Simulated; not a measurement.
Structure of liquid or glassy (it is in mid-quench) silicon carbide (Si$_{48}$C$_{80}$) (periodic cell): The frame is taken from the quench, at a set temperature of 1575 K (mean kinetic temperature of the ramp that ends there 1608 K), run with the CHGNet potential and a short-range wall. The volume is set by the preparation, not predicted. It is a model cell: composition and starting density were chosen by hand, and all elements were melted together. Levels lie close to the Fermi energy in this frame, and no moments were tried. The stretch lasted under a few ps.

```
CELL_PARAMETERS angstrom
     11.16472     0.00000     0.00000
      0.00000    11.16472     0.00000
      0.00000     0.00000    11.16472
ATOMIC_POSITIONS crystal
  Si 0.67681 0.41261 0.12512
  Si 0.20597 0.63190 0.57158
  Si 0.58315 0.21008 0.04483
  Si 0.69144 0.27269 0.51540
  Si 0.04596 0.87716 0.76652
  Si 0.62144 0.64855 0.92676
  Si 0.91523 0.15697 0.12476
  Si 0.81414 0.35945 0.92302
  Si 0.76717 0.02528 0.88698
  Si 0.41250 0.84666 0.87870
  Si 0.65788 0.88641 0.68211
  Si 0.96659 0.53691 0.41908
  Si 0.13411 0.94826 0.28452
  Si 0.51215 0.36824 0.87283
  Si 0.07460 0.06160 0.86139
  Si 0.33855 0.76053 0.35464
  Si 0.46662 0.08549 0.90359
  Si 0.12754 0.07116 0.05780
  Si 0.84736 0.08104 0.64877
  Si 0.16870 0.42656 0.55132
  Si 0.27226 0.23416 0.93187
  Si 0.89598 0.48086 0.67216
  Si 0.24076 0.14597 0.63922
  Si 0.89429 0.88290 0.11926
  Si 0.21019 0.87209 0.59983
  Si 0.33359 0.52544 0.27411
  Si 0.36163 0.02080 0.45480
  Si 0.65749 0.91086 0.03266
  Si 0.07497 0.31837 0.05937
  Si 0.48818 0.73822 0.55420
  Si 0.97330 0.24308 0.56343
  Si 0.44359 0.98133 0.73014
  Si 0.38863 0.40228 0.63887
  Si 0.73150 0.71549 0.48219
  Si 0.56015 0.14422 0.70554
  Si 0.98252 0.50160 0.11937
  Si 0.50659 0.29226 0.34960
  Si 0.68788 0.14550 0.25522
  Si 0.00555 0.62307 0.89464
  Si 0.46028 0.97981 0.21947
  Si 0.80265 0.36483 0.31795
  Si 0.81283 0.74964 0.92364
  Si 0.84001 0.69472 0.24161
  Si 0.07142 0.28893 0.73916
  Si 0.31402 0.58801 0.81790
  Si 0.70996 0.08125 0.44513
  Si 0.49646 0.66470 0.11536
  Si 0.30554 0.20213 0.23613
  C  0.76931 0.86165 0.21638
  C  0.04851 0.90098 0.42115
  C  0.43036 0.90405 0.36842
  C  0.11032 0.41471 0.82010
  C  0.92836 0.82353 0.45278
  C  0.21694 0.10366 0.33154
  C  0.87822 0.52138 0.97746
  C  0.21183 0.79101 0.23308
  C  0.46520 0.14542 0.20176
  C  0.38473 0.96756 0.00469
  C  0.16439 0.17711 0.41142
  C  0.30578 0.54158 0.07999
  C  0.83501 0.18356 0.51384
  C  0.66310 0.40371 0.68064
  C  0.94362 0.23862 0.95485
  C  0.20153 0.78944 0.75350
  C  0.83577 0.62687 0.62877
  C  0.71076 0.04339 0.73030
  C  0.25065 0.29257 0.43575
  C  0.21741 0.21726 0.09381
  C  0.45632 0.18810 0.46687
  C  0.93080 0.19938 0.72957
  C  0.24999 0.82688 0.10093
  C  0.04219 0.99536 0.50811
  C  0.31126 0.73989 0.51275
  C  0.65812 0.34295 0.97924
  C  0.12086 0.65291 0.00417
  C  0.55967 0.23543 0.19942
  C  0.62936 0.55331 0.17981
  C  0.41276 0.54854 0.03274
  C  0.61530 0.51910 0.40325
  C  0.50555 0.81363 0.71565
  C  0.45831 0.64582 0.29125
  C  0.65923 0.99269 0.21212
  C  0.48685 0.53274 0.91656
  C  0.22055 0.53140 0.96770
  C  0.77156 0.60432 0.00884
  C  0.94424 0.74581 0.79694
  C  0.18294 0.57506 0.31599
  C  0.65388 0.54229 0.63360
  C  0.34491 0.35572 0.32084
  C  0.57404 0.57868 0.29392
  C  0.91337 0.47916 0.26918
  C  0.74720 0.60379 0.14068
  C  0.34032 0.26773 0.53721
  C  0.20856 0.76206 0.99360
  C  0.70342 0.72602 0.78052
  C  0.91600 0.83433 0.58540
  C  0.43605 0.25137 0.94466
  C  0.65278 0.84436 0.41363
  C  0.62558 0.06932 0.96915
  C  0.08734 0.13642 0.51455
  C  0.71379 0.63368 0.69556
  C  0.27328 0.96083 0.07641
  C  0.88535 0.69804 0.40795
  C  0.99836 0.40518 0.54245
  C  0.27213 0.51981 0.67931
  C  0.92721 0.13746 0.86555
  C  0.14239 0.66109 0.24203
  C  0.82029 0.25771 0.19305
  C  0.06184 0.64643 0.13258
  C  0.96701 0.95778 0.60751
  C  0.31929 0.99613 0.60809
  C  0.53393 0.85418 0.44766
  C  0.76646 0.38206 0.75009
  C  0.14338 0.54947 0.42377
  C  0.00793 0.01152 0.14869
  C  0.19041 0.18434 0.78963
  C  0.80315 0.89841 0.97777
  C  0.26725 0.77647 0.87033
  C  0.62208 0.58883 0.50985
  C  0.54722 0.78251 0.00350
  C  0.54354 0.34221 0.71090
  C  0.91246 0.72953 0.65941
  C  0.95381 0.72685 0.12311
  C  0.02975 0.50335 0.79128
  C  0.17235 0.40855 0.92439
  C  0.56976 0.14865 0.51274
  C  0.68986 0.90614 0.29922
  C  0.64357 0.38766 0.38768
```

Computed with PBE, scalar-relativistic without spin-orbit coupling (plane waves to 420 eV, PAW). Sampling: one k-point at (1/4, 1/4, 1/4); Fermi-Dirac width 0.1 eV; no spin polarisation. One k-point is coarse where levels lie close to the Fermi energy, as here: forces can move by some tenths of an eV/Å on a denser mesh.

**Question.** What static pressure (without the ions' kinetic part) does the frame have on this sampling and cutoff?

**Answer.** -0.93 GPa

**Question.** Give the DFT forces beside those of the CHGNet potential, and the mean absolute difference of the components.

**Answer.** 
```
atom     Fx     Fy     Fz  Fx CHGNet  Fy CHGNet  Fz CHGNet
----  -----  -----  -----  ---------  ---------  ---------
Si1    0.13  -2.01   0.18       0.42      -2.19       0.23
Si2   -0.41   2.49   0.74      -0.39       0.22      -0.29
Si3   -1.00   0.86  -1.89      -0.22       0.84      -2.54
Si4    0.16   2.84   1.31      -0.41       2.19       0.75
Si5    1.30  -0.58  -0.05       1.01       0.01      -0.59
Si6   -0.76  -0.77  -2.39      -0.48       0.24      -1.44
Si7    1.29   0.10  -1.52       2.07      -0.97      -2.30
Si8    0.43   0.89  -1.78       0.35       1.13      -1.68
Si9    1.07   3.70  -1.16       0.57       2.74      -0.37
Si10   2.71  -1.15   1.79       2.30      -0.71       1.49
Si11   0.67  -2.32   0.21      -0.50      -1.60       1.11
Si12   0.87   0.04  -0.62       0.47      -0.53      -0.69
Si13  -1.22   0.15  -0.58      -1.20       0.07      -0.58
Si14   2.35   2.03   0.66       2.12       1.34       0.83
Si15   1.32  -0.32  -0.42       0.92       0.00      -0.54
Si16   1.00   0.43  -1.27       0.90       0.56      -1.71
Si17  -0.20   0.04   2.17      -0.24      -0.09       1.75
Si18   3.40  -1.08   0.20       3.59      -0.58      -0.01
Si19   0.84   0.12  -0.69       0.90       0.44      -0.71
Si20  -1.71  -2.54  -1.84      -0.19      -0.31      -1.39
Si21  -0.39   3.20   0.73      -0.31       1.91       0.62
Si22   1.92  -1.87   1.20       2.07      -1.90       0.92
Si23   0.16   0.26  -1.33       0.24       0.07      -1.62
Si24   2.76   0.45  -0.62       1.90       1.15      -1.21
Si25   2.05  -2.69   1.06       1.64      -2.04      -0.09
Si26  -0.85  -1.77  -2.42       0.01      -1.45      -2.15
Si27   0.59   3.21  -0.76      -0.45       3.08      -1.71
Si28  -4.06   1.11   3.70      -2.89       1.28       2.41
Si29   1.06  -0.02  -1.86       1.03      -0.45      -1.14
Si30  -1.89   0.42   1.69      -1.49       0.42       1.73
Si31   0.03   0.93  -0.72      -0.27       0.52      -0.20
Si32  -1.29  -1.40  -3.56      -0.65      -1.17      -2.17
Si33   1.74  -0.88  -0.34       1.41      -1.42      -0.31
Si34   1.31  -0.07   0.91       0.95      -0.39       0.15
Si35   2.11   1.33  -2.10       1.42       0.87      -1.62
Si36  -1.65  -1.74   0.81      -0.76      -0.66       0.60
Si37  -1.33   1.27  -1.96      -1.11       0.84      -1.04
Si38   1.80   1.65  -0.74       1.85       2.27      -1.05
Si39  -1.51  -0.45  -1.49      -1.90      -0.42      -0.48
Si40   2.07   1.75  -1.74       1.70       0.21      -1.26
Si41   0.73   0.68  -1.96       0.74       0.09      -1.18
Si42   2.01  -0.46  -3.09       1.10      -0.84      -3.47
Si43   0.69   0.15  -0.41       0.60       0.74       0.42
Si44   1.18  -1.58  -0.26       0.18      -1.66      -0.54
Si45   0.57   0.68   3.72       0.70       0.44       2.94
Si46   0.74  -1.55  -0.47       1.19      -0.24       0.58
Si47  -0.05   0.04   1.31       0.45      -0.41       0.94
Si48   1.90   1.30  -2.57       0.70       1.54      -1.40
C49    1.01  -2.12   1.32       0.81      -2.48       1.50
C50   -3.56   0.47   0.30      -2.46      -0.05       0.21
C51    1.37  -0.91  -0.57       1.25      -0.58      -0.12
C52   -3.54   1.60  -1.10      -1.78       1.09      -0.83
C53    2.84  -1.85   0.52       2.28      -1.91       0.39
C54    0.51  -3.85  -0.88       1.04      -4.11      -0.16
C55    0.11  -0.28   0.10      -0.44      -0.02       0.14
C56   -0.13  -0.99  -0.98      -0.40      -0.69      -1.04
C57   -4.18  -2.11   0.31      -1.74      -0.15       0.74
C58   -1.85   1.74   0.45      -2.63       0.68       0.60
C59    0.44   2.15   3.29      -0.39       2.66       2.43
C60   -2.23  -1.58  -0.53      -2.70      -2.04      -0.49
C61   -3.88  -0.42  -0.86      -2.66      -1.06      -0.88
C62   -1.09   1.39  -0.93      -0.16       1.02      -1.07
C63   -1.49  -0.14   2.21      -1.49      -0.37       2.01
C64   -1.40   0.63  -0.86      -0.71       1.37       0.91
C65   -0.21   2.14   0.97      -0.28       2.32       0.60
C66   -0.60  -1.03  -0.07      -1.29      -1.62       0.50
C67   -0.09   2.26   1.31       0.24       1.75       0.34
C68   -2.64  -0.70  -1.02      -2.27      -0.01      -1.16
C69   -2.20  -0.93   0.20      -1.85      -1.05       0.62
C70    0.11  -0.30   1.92       0.06      -1.13       2.61
C71   -2.42  -0.52  -1.12      -1.86       0.49      -0.28
C72    0.88   1.64   0.91       0.60       1.48       0.61
C73    0.55   0.47   0.74       0.54       0.78       1.43
C74    0.30   0.14  -0.56       0.13       0.41       0.23
C75    3.77   0.40   0.93       3.36       0.01       0.30
C76    0.64   0.32   1.88       0.11      -0.25       0.63
C77   -0.56   2.06  -0.71       0.11       1.63      -1.00
C78    5.15   1.19  -1.08       4.06       0.71      -1.16
C79   -0.76   0.02  -1.64      -0.67      -0.26      -0.53
C80   -1.03   1.85  -0.05      -0.58       2.70      -0.11
C81   -0.66   0.16  -2.12      -0.23      -0.58      -0.96
C82   -3.24  -1.39  -2.05      -3.41      -1.14      -0.89
C83   -3.13   0.65  -0.44      -2.20       0.60      -0.05
C84   -0.84  -0.22   0.85       0.19       0.82       1.24
C85   -1.19   0.31   0.36      -0.12      -0.02       0.68
C86   -0.49   0.95  -0.98      -0.81       0.69      -0.52
C87    3.37  -0.14  -0.41       2.10      -0.23      -2.21
C88   -3.00  -3.14  -1.49      -1.60      -0.75      -0.63
C89   -1.03  -1.20   0.41      -1.18      -0.87       0.64
C90    0.50  -0.68   3.34      -0.79       0.31       1.28
C91   -0.80   0.24   1.47      -0.55       0.51       1.42
C92   -1.68   0.15   0.27      -1.68      -0.33      -0.26
C93    0.67  -1.85   0.54       0.28      -1.72       0.50
C94    0.19  -0.56   0.95      -0.24      -0.18       0.32
C95   -1.43  -1.41   2.82      -0.72       0.61       1.51
C96    0.96   0.36  -2.72       0.64       0.48      -2.38
C97   -0.74  -2.40   0.42      -1.01      -2.39       0.40
C98   -0.64   2.02  -3.42      -0.05       1.36      -1.67
C99   -0.13  -0.95   0.02       0.32      -0.54       0.25
C100   2.07  -2.79  -1.42       2.32      -2.43      -0.95
C101   3.79   1.14   0.77       1.89      -0.96      -0.73
C102   1.61  -1.85  -0.65       2.38      -2.05      -1.49
C103  -0.17   1.37  -0.74       0.56       1.15       0.09
C104  -1.65   1.33   0.49      -1.18       2.13       0.86
C105   1.01  -2.04  -2.50       0.28      -1.52      -1.81
C106  -0.58   0.99  -1.07      -0.34       1.89      -1.94
C107  -1.36   5.37  -4.69      -0.20       4.27      -3.21
C108  -2.71  -0.61   2.25      -3.46      -0.85       2.58
C109   1.07   0.52  -1.06       0.09       1.34      -0.52
C110  -1.66  -0.84   3.03      -0.72      -1.68       2.10
C111  -0.54   1.72   0.82      -0.54       0.66       1.65
C112  -1.00   0.23  -1.03      -0.74       0.03      -0.47
C113   2.95   1.29   0.28       0.96       0.86      -0.28
C114  -3.28  -1.25   4.93      -2.10      -1.04       5.28
C115  -0.95  -0.29   1.45      -1.46      -0.18       2.26
C116  -0.08  -2.48   1.47      -0.09      -1.47       1.01
C117   1.53   0.11  -0.61       1.95       0.01      -0.44
C118  -1.00  -1.09  -0.21      -1.53      -1.43      -0.72
C119  -0.21  -0.49   2.40      -0.11      -1.12       1.44
C120   0.22  -0.83   0.18      -0.44      -0.22      -0.38
C121  -0.67   0.10   0.04      -0.92       0.10      -0.38
C122  -0.28   0.95   2.64      -0.07       0.65       2.14
C123   0.11   0.99   1.05       1.36      -0.59       1.11
C124  -0.78   0.29  -1.50      -0.97      -0.60      -1.88
C125   2.82  -0.22   3.40       1.75      -0.17       3.41
C126   2.10   0.38   3.98       0.27       0.73       2.73
C127   1.42  -2.61   2.75       0.86      -1.46       0.61
C128   1.04   0.06   1.59       0.99       0.80       1.31
```
(forces in eV/Å)
Mean absolute difference 0.567 eV/Å against an r.m.s. DFT component of 1.65 eV/Å.
